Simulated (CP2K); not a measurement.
# Several settings converged on NiSi₂ (I4mm, 3 atoms in the cell)

```yaml
crystal:
  lattice:
    - [3.81397, 0.00000, 0.00000]
    - [1.90699, 3.30300, 0.00000]
    - [1.90699, 1.10100, 3.11409]
  atoms:
    - { symbol: Si, position: [0.25000, 0.25000, 0.25000] }
    - { symbol: Si, position: [0.75000, 0.75000, 0.75000] }
    - { symbol: Ni, position: [0.00927, 0.00927, 0.99073] }
```

Base method: PBE, GPW, DZVP-MOLOPT-SR-GTH basis, GTH-PBE potentials (GTH_POTENTIALS) run with CP2K.

Base settings: CUTOFF = 600 Ry; REL_CUTOFF = 50 Ry; SMEAR/METHOD = FERMI_DIRAC; ELECTRONIC_TEMPERATURE = 1160.45 K; KPOINTS/SCHEME = MONKHORST-PACK 5 5 5; XC_FUNCTIONAL = PBE; Si/BASIS_SET = DZVP-MOLOPT-SR-GTH-q4; Si/POTENTIAL = GTH-PBE-q4; Ni/BASIS_SET = DZVP-MOLOPT-SR-GTH-q18; Ni/POTENTIAL = GTH-PBE-q18.

**The k-point mesh at a smearing width of 0.02 eV**

In this ladder: ELECTRONIC_TEMPERATURE = 232.09 K. Moved along: GAMMA_CENTERED.

Only quantities that move along the ladder and can be compared are tabulated.

| KPOINTS/SCHEME | free energy less the last step's (meV/atom) | pressure (GPa) | largest difference of a force vector from the last step's (eV/Å) |
|---|---|---|---|
| MONKHORST-PACK 4 4 4 | 38.77 | 5.78 | 0.008 |
| MONKHORST-PACK 5 5 5 | 13.84 | 5.33 | 0.024 |
| MONKHORST-PACK 6 6 6 | 1.39 | 5.36 | 0.003 |
| MONKHORST-PACK 7 7 7 | -5.67 | 4.52 | 0.010 |
| MONKHORST-PACK 8 8 8 | 0.62 | 4.27 | 0.014 |
| MONKHORST-PACK 10 10 10 | -1.08 | 4.84 | 0.009 |
| MONKHORST-PACK 12 12 12 | 0.00 | 4.58 | 0.000 |

Coarsest KPOINTS/SCHEME that holds the free energy within 5 meV/atom of the last step, with all finer ones: MONKHORST-PACK 8 8 8; the step before is off by 5.7 meV/atom.

Coarsest KPOINTS/SCHEME that holds the pressure within 1 GPa of the last step, with all finer ones: MONKHORST-PACK 5 5 5; the step before is off by 1.2 GPa.

Two neighbours can agree and both be off: MONKHORST-PACK 5 5 5 and MONKHORST-PACK 6 6 6 differ by 0.03 GPa in the pressure, yet lie about 0.78 GPa from the last step.

**The width of Gaussian smearing**

In this ladder: SMEAR/METHOD = GAUSSIAN; ELECTRONIC_TEMPERATURE = default; KPOINTS/SCHEME = MONKHORST-PACK 8 8 8; GAMMA_CENTERED = T.

Narrow widths need finer meshes than wide ones, so the last steps can hold mesh noise.

Only quantities that move along the ladder and can be compared are tabulated; pressure and forces are left out, as mesh noise rules them at narrow widths.

```csv
SIGMA,free energy less the last step's (meV/atom),energy extrapolated to zero width less the last step's (meV/atom)
1 eV,-71.81,-0.25
0.5 eV,-18.56,-1.89
0.3 eV,-6.82,-1.19
0.1 eV,0.00,0.00
```

Widest SIGMA that holds the energy extrapolated to zero width within 1 meV/atom: not settled: the last two steps still differ by 1.2 meV/atom, over half the tolerance, so the ladder does not show it.

Widest SIGMA that holds the free energy within 5 meV/atom: not settled: the last two steps still differ by 6.8 meV/atom, over half the tolerance, so the ladder does not show it.

The extrapolation to zero width removes most of the smearing's effect on the energy.

On the base run: the starting cell has typed, rounded lattice constants, without a prior relaxation at this level. Its lattice was rescaled by up to half a per cent. One atom was moved a little off its site on purpose. Spin polarisation is off. Values carry the incompleteness of an atom-centred basis. In the base run, with a pressure of about 5 GPa the cell is away from its equilibrium volume at this level.

Left out of this page: 2 runs of the series outside the window shown, repeating another row's setting, or not comparable.
